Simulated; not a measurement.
Cell and atoms of liquid or glassy (it is in mid-quench) Si12B24N40: The frame is taken from the quench, at a set temperature of 2392 K (mean kinetic temperature of the ramp that ends there 3230 K), run with the CHGNet potential and a short-range wall. N atoms were pushed apart under 1.9 Å during the dynamics, to hinder bonds among them. The volume is set by the preparation, not predicted. It is a model cell: composition and starting density were chosen by hand, and all elements were melted together. Levels lie close to the Fermi energy in this frame, and no moments were tried. The stretch lasted under a few ps.

```
CELL_PARAMETERS angstrom
      9.70708     0.00000     0.00000
      0.00000     9.70708     0.00000
      0.00000     0.00000     9.70708
ATOMIC_POSITIONS crystal
  Si 0.99296 0.79544 0.79012
  Si 0.79935 0.24896 0.04319
  Si 0.95084 0.56705 0.55420
  Si 0.51116 0.18355 0.13153
  Si 0.06823 0.20642 0.08840
  Si 0.40732 0.82332 0.99822
  Si 0.55609 0.71492 0.27433
  Si 0.52687 0.43964 0.54674
  Si 0.89126 0.98799 0.22573
  Si 0.62316 0.99606 0.39138
  Si 0.04220 0.45590 0.80427
  Si 0.13198 0.38345 0.34772
  B  0.14454 0.02612 0.40492
  B  0.20575 0.60628 0.99150
  B  0.34159 0.41990 0.77591
  B  0.60174 0.51459 0.39763
  B  0.42108 0.00639 0.78378
  B  0.62412 0.73742 0.55055
  B  0.35082 0.46886 0.35658
  B  0.34561 0.21549 0.97349
  B  0.90847 0.69608 0.03283
  B  0.82303 0.29361 0.78039
  B  0.47931 0.81292 0.71371
  B  0.34388 0.18410 0.38065
  B  0.63743 0.99423 0.61114
  B  0.17477 0.67621 0.34033
  B  0.87905 0.05994 0.66464
  B  0.15905 0.96019 0.65904
  B  0.71133 0.24281 0.49720
  B  0.09153 0.84557 0.04149
  B  0.69161 0.09950 0.86786
  B  0.73182 0.81048 0.82469
  B  0.76294 0.50168 0.14455
  B  0.95419 0.72951 0.25670
  B  0.89612 0.09430 0.40279
  B  0.14959 0.03787 0.86137
  N  0.89857 0.11362 0.09574
  N  0.86177 0.65324 0.15686
  N  0.03653 0.47872 0.43132
  N  0.60821 0.10697 0.52546
  N  0.10580 0.51475 0.98376
  N  0.10143 0.27964 0.22052
  N  0.39023 0.29141 0.06467
  N  0.37474 0.32884 0.40141
  N  0.24812 0.00992 0.74738
  N  0.61120 0.81536 0.41356
  N  0.01512 0.03309 0.35013
  N  0.74362 0.98829 0.74839
  N  0.24845 0.80001 0.08544
  N  0.00423 0.95906 0.64800
  N  0.86126 0.42044 0.72695
  N  0.47397 0.96164 0.66109
  N  0.16494 0.16803 0.95092
  N  0.67685 0.37231 0.44172
  N  0.05562 0.73875 0.38648
  N  0.77756 0.05111 0.32629
  N  0.86070 0.17267 0.54661
  N  0.43776 0.10618 0.89292
  N  0.81417 0.16648 0.87571
  N  0.48256 0.56184 0.39817
  N  0.24035 0.54922 0.32313
  N  0.42153 0.86028 0.84448
  N  0.64430 0.56832 0.21455
  N  0.25365 0.10691 0.46973
  N  0.97378 0.88015 0.10949
  N  0.56233 0.12527 0.97616
  N  0.85262 0.78020 0.89657
  N  0.63155 0.76723 0.70025
  N  0.57125 0.81038 0.10508
  N  0.08387 0.90645 0.89314
  N  0.47735 0.09469 0.30336
  N  0.03073 0.64588 0.71263
  N  0.69363 0.61449 0.53453
  N  0.20508 0.40342 0.72963
  N  0.83075 0.42034 0.07709
  N  0.45699 0.41885 0.70557
```

Calculation: PBE, scalar-relativistic without spin-orbit coupling (plane waves to 420 eV, PAW). Sampling: the zone centre alone; Fermi-Dirac width 0.1 eV; no spin polarisation. One k-point is coarse where levels lie close to the Fermi energy, as here: forces can move by some tenths of an eV/Å on a denser mesh.

Question: What static pressure (without the ions' kinetic part) does the frame have on this sampling and cutoff?

Answer: -3.91 GPa

Question: Which atoms bear the largest forces, and how large is the r.m.s. force component?

Answer: B16 (18.36 eV/Å along [0.93, -0.04, -0.36]), B33 (12.33 eV/Å along [-0.42, 0.76, 0.49]), N60 (11.63 eV/Å along [-0.99, 0.11, 0.10]), N75 (11.15 eV/Å along [0.35, -0.79, -0.51]), B20 (11.09 eV/Å along [-0.44, -0.58, -0.69]), Si6 (8.66 eV/Å along [0.19, -0.23, 0.95]), N59 (8.55 eV/Å along [0.21, 0.95, -0.24]), N52 (8.38 eV/Å along [0.64, -0.31, -0.71]). The r.m.s. component is 3.20 eV/Å.
